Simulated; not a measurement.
The reference is an ordered model of ZnInGaO4 (space group R3m, No. 160), with Ga and Zn in separate layers; in the real crystal they share one site at random.

```
ZnInGaO4
1.0
    1.65535     0.95571     8.58736
   -1.65535     0.95571     8.58736
    0.00000    -1.91143     8.58736
In Ga Zn O
1 1 1 4
Direct
  0.99693   0.99693   0.99693
  0.21290   0.21290   0.21290
  0.78126   0.78126   0.78126
  0.13651   0.13651   0.13651
  0.87897   0.87897   0.87897
  0.28863   0.28863   0.28863
  0.70480   0.70480   0.70480
```

Cartesian axes are those of the cell as printed.

Level of theory: r2SCAN/PAW, no SOC.

Strains are applied to the cell and any free atomic positions relax; under biaxial strain the out-of-plane vector relaxes too.

One change was made to it. Results:

```json
[
 {"quantity": "valence-band top at Γ (three highest levels, from the VBM)", "base": "0.00, 0.00, -0.60 eV", "after": "0.00, 0.00, -0.61 eV"},
 {"quantity": "energy relative to the base (free energy F)", "base": "0 meV/atom", "after": "+0.6 meV/atom"},
 {"quantity": "volume per atom", "base": "11.64 Å³", "after": "11.58 Å³"}
]
```

Name the change that was made.
A) biaxial strain −0.54 %, plane normal [001], relaxed out of plane
B) biaxial strain −1.21 %, plane normal [001], relaxed out of plane
C) biaxial strain −3.73 %, plane normal [001], relaxed out of plane
D) isotropic strain +2.22 %
E) tensor shear ε_xz = +1.54 %

A, biaxial strain −0.54 %, plane normal [001], relaxed out of plane. For comparison, the valence-band top at Γ in the other runs: tensor shear ε_xz = +1.54 % gives 0.00, -0.02, -0.61 eV; biaxial strain −3.73 %, plane normal [001], relaxed out of plane gives 0.00, 0.00, -0.74 eV; isotropic strain +2.22 % gives 0.00, 0.00, -0.46 eV; biaxial strain −1.21 %, plane normal [001], relaxed out of plane gives 0.00, 0.00, -0.64 eV.

The levels and masses belong to the bands next to the band gap. Whether these cells are dynamically stable was not tested.
